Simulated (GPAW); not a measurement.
**Worked example: self-consistent single point of YNiBC (P4/nmm, 8 atoms in the cell) in GPAW**

Computed with LDA (Perdew-Wang 92), GPAW PAW datasets LDA (gpaw-data 1.0.1) (plane waves; GPAW).

The input file:

```python
from ase import Atoms
from ase.dft.kpoints import monkhorst_pack
from ase.units import GPa
from gpaw import GPAW, PW

atoms = Atoms(['Y', 'Y', 'Ni', 'Ni', 'B', 'B', 'C', 'C'],
              cell=[[3.544456, 0.000000, 0.000000],
                    [0.000000, 3.544456, 0.000000],
                    [0.000000, 0.000000, 7.447747]],
              scaled_positions=[[0.500000, 0.000000, 0.834840],
                                [0.000000, 0.500000, 0.165160],
                                [0.500000, 0.500000, 0.500000],
                                [0.000000, 0.000000, 0.500000],
                                [0.000000, 0.500000, 0.643720],
                                [0.500000, 0.000000, 0.356280],
                                [0.500000, 0.000000, 0.158100],
                                [0.000000, 0.500000, 0.841900]],
              pbc=True)

calc = GPAW(mode=PW(900),
            xc='LDA',
            kpts=monkhorst_pack((6, 6, 3)) + [0, 0, 0.5 / 3],
            occupations={'name': 'methfessel-paxton', 'width': 0.1, 'order': 0},
            nbands=-14,
            convergence={'density': 1e-05},
            symmetry={'symmorphic': False, 'tolerance': 0.0005},
            maxiter=120)

atoms.calc = calc

energy = atoms.get_potential_energy()
print('Energy (eV):', round(energy, 6))
forces = atoms.get_forces()
print('Forces (eV/Ang):')
print(forces.round(5))
stress = atoms.get_stress()
print('Stress (GPa, Voigt):', (stress / GPa).round(4))
```

The program printed (abridged):

```
Input parameters:
  convergence: {density: 1e-05}
  kpts: [[-0.41666667 -0.41666667 -0.16666667],
         [-0.41666667 -0.41666667  0.16666667],
         [-0.41666667 -0.41666667  0.5       ],
         ...,
         [ 0.41666667  0.41666667 -0.16666667],
         [ 0.41666667  0.41666667  0.16666667],
         [ 0.41666667  0.41666667  0.5       ]]
  maxiter: 120
  mode: {ecut: 900.0000000000001,
         name: pw}
  nbands: -14
  occupations: {name: methfessel-paxton,
                order: 0,
                width: 0.1}
  symmetry: {symmorphic: False,
             tolerance: 0.0005}

species:
  Y:
    name: Yttrium
    Z: 39.0
    valence: 11
    core: 28
    charge: 0.0
    file: Y.LDA.gz

    # Using partial waves for Y as LCAO basis

  Ni:
    name: Nickel
    Z: 28.0
    valence: 16
    core: 12
    charge: 0.0
    file: Ni.LDA.gz

    # Using partial waves for Ni as LCAO basis

  B:
    name: Boron
    Z: 5.0
    valence: 3
    core: 2
    charge: 0.0
    file: B.LDA.gz

    # Using partial waves for B as LCAO basis

  C:
    name: Carbon
    Z: 6.0
    valence: 4
    core: 2
    charge: 0.0
    file: C.LDA.gz

    # Using partial waves for C as LCAO basis

Reference energy: -269939.798230  # eV

Spin-paired calculation

Convergence criteria:
 Maximum [total energy] change in last 3 cyles: 0.0005 eV / valence electron
 Maximum integral of absolute [dens]ity change: 1e-05 electrons / valence electron
 Maximum integral of absolute [eigenst]ate change: 4e-08 eV^2 / valence electron
 Maximum number of scf [iter]ations: 120

Symmetries present (total): 16
Symmetries with fractional translations: 8
108 k-points: 6 x 6 x 3 Monkhorst-Pack grid + [0.000000,0.000000,1/6]
12 k-points in the irreducible part of the Brillouin zone
       k-points in crystal coordinates                weights
   0:     0.08333333    0.08333333    0.16666667          8/108
   1:     0.08333333    0.08333333    0.50000000          4/108
   2:     0.25000000    0.08333333    0.16666667         16/108
   [... 7 lines left out ...]
          ...
  11:     0.41666667    0.41666667    0.50000000          4/108

Wave functions: Plane wave expansion
  Cutoff energy: 900.000 eV
  Number of coefficients (min, max): 5718, 5768
  Pulay-stress correction: 0.000000 eV/Ang^3 (de/decut=0.000000)

Occupation numbers: Methfessel-Paxton:
  width: 0.1000  # eV
  order: 0

Eigensolver

Densities:
  Coarse grid: 28*28*54 grid
  Fine grid: 56*56*108 grid
  Total Charge: 0.000000

Density mixing:
  Method: separate
  Backend: pulay
  Linear mixing parameter: 0.05
  old densities: 5
  Damping of long wavelength oscillations: 50

Hamiltonian:
  XC and Coulomb potentials evaluated on a 56*56*108 grid
  External potential:
    NoExternalPotential

Number of atoms: 8
Number of atomic orbitals: 66
Number of bands in calculation: 48
Number of valence electrons: 68
Bands to converge: occupied

Density initialized from atomic densities
  48 bands from LCAO basis set

Atomic positions and initial magnetic moments

Positions:
   0 Y      1.772228    0.000000    6.217677    ( 0.0000,  0.0000,  0.0000)
   1 Y      0.000000    1.772228    1.230070    ( 0.0000,  0.0000,  0.0000)
   2 Ni     1.772228    1.772228    3.723873    ( 0.0000,  0.0000,  0.0000)
   3 Ni     0.000000    0.000000    3.723873    ( 0.0000,  0.0000,  0.0000)
   4 B      0.000000    1.772228    4.794264    ( 0.0000,  0.0000,  0.0000)
   5 B      1.772228    0.000000    2.653483    ( 0.0000,  0.0000,  0.0000)
   6 C      1.772228    0.000000    1.177489    ( 0.0000,  0.0000,  0.0000)
   7 C      0.000000    1.772228    6.270258    ( 0.0000,  0.0000,  0.0000)

Unit cell:
           periodic     x           y           z      points  spacing
  1. axis:    yes    3.544456    0.000000    0.000000    28     0.1266
  2. axis:    yes    0.000000    3.544456    0.000000    28     0.1266
  3. axis:    yes    0.000000    0.000000    7.447747    54     0.1379

  Lengths:   3.544456   3.544456   7.447747
  Angles:   90.000000  90.000000  90.000000

Effective grid spacing dv^(1/3) = 0.1303

     iter     time        total  log10-change:
                         energy   eigst   dens
iter:   1 --:--:--   -71.737991
iter:   2 --:--:--   -70.586310   -0.42  -1.09
iter:   3 --:--:--   -67.607687   -0.60  -1.15
iter:   4 --:--:--   -67.379551   -1.23  -1.51
iter:   5 --:--:--   -67.388937   -1.91  -1.65
iter:   6 --:--:--   -67.415589   -1.87  -1.70
iter:   7 --:--:--   -67.388636c  -2.41  -1.94
iter:   8 --:--:--   -67.380950   -2.67  -2.18
iter:   9 --:--:--   -67.368433c  -3.05  -2.35
iter:  10 --:--:--   -67.366710c  -4.42  -2.57
iter:  11 --:--:--   -67.364716c  -3.84  -2.67
iter:  12 --:--:--   -67.364539c  -4.34  -3.06
iter:  13 --:--:--   -67.364460c  -6.14  -3.22
iter:  14 --:--:--   -67.364519c  -5.64  -3.27
iter:  15 --:--:--   -67.364489c  -5.38  -3.27
iter:  16 --:--:--   -67.364457c  -5.65  -3.62
iter:  17 --:--:--   -67.364432c  -6.20  -4.01
iter:  18 --:--:--   -67.364432c  -7.64c -4.39
iter:  19 --:--:--   -67.364431c  -7.06  -4.44
iter:  20 --:--:--   -67.364429c  -8.13c -4.67
iter:  21 --:--:--   -67.364431c  -8.76c -4.88
iter:  22 --:--:--   -67.364431c  -8.94c -5.10c

Converged after 22 iterations.

Dipole moment: (-0.000000, -0.000000, -0.000000) |e|*Ang

Energy contributions relative to reference atoms: (reference = -269939.798230)

Kinetic:        +49.546662
Potential:      -42.133528
External:        +0.000000
XC:             -74.413426
Entropy (-ST):   -0.002019
Local:           -0.363130
SIC:             +0.000000
--------------------------
Free energy:    -67.365441
Extrapolated:   -67.364431

Showing only first 2 kpts
 Kpt  Band  Eigenvalues  Occupancy
  0    32      8.37534    2.00000
  0    33      9.36582    0.00000
  0    34      9.40581    0.00000
  0    35      9.62615    0.00000

  1    32      8.37099    2.00000
  1    33      8.65998    1.86728
  1    34      9.61505    0.00000
  1    35     10.09765    0.00000

Fermi level: 8.76629

No gap
No difference between direct/indirect transitions
Energy (eV): -67.364431

Forces in eV/Ang:
  0 Y     0.00000    0.00000   -0.12330
  1 Y     0.00000    0.00000    0.12330
  2 Ni    0.00000    0.00000    0.00000
  3 Ni    0.00000    0.00000    0.00000
  4 B     0.00000    0.00000   -0.35890
  5 B     0.00000    0.00000    0.35890
  6 C     0.00000    0.00000   -0.42219
  7 C     0.00000    0.00000    0.42219

Stress tensor:
     0.026509     0.000000     0.000000
     0.000000     0.026509     0.000000
     0.000000     0.000000     0.005395
Stress (GPa, Voigt): [4.2472 4.2472 0.8643 0.     0.     0.    ]
```

The run converged in 22 iterations. GPAW prints stress with tension positive.

At such cutoffs GPAW's stress carries a finite-basis (Pulay) error, which enters relaxed cells too; its log prints stress with tension positive.

The starting cell comes from a database of computed structures (which also holds hypothetical and non-ambient phases and stackings), without a prior relaxation at this level. Its lattice was rescaled by a random factor within 2.5 % of one. Spin polarisation is off.

Cost on one core of a shared machine: roughly 50 s.
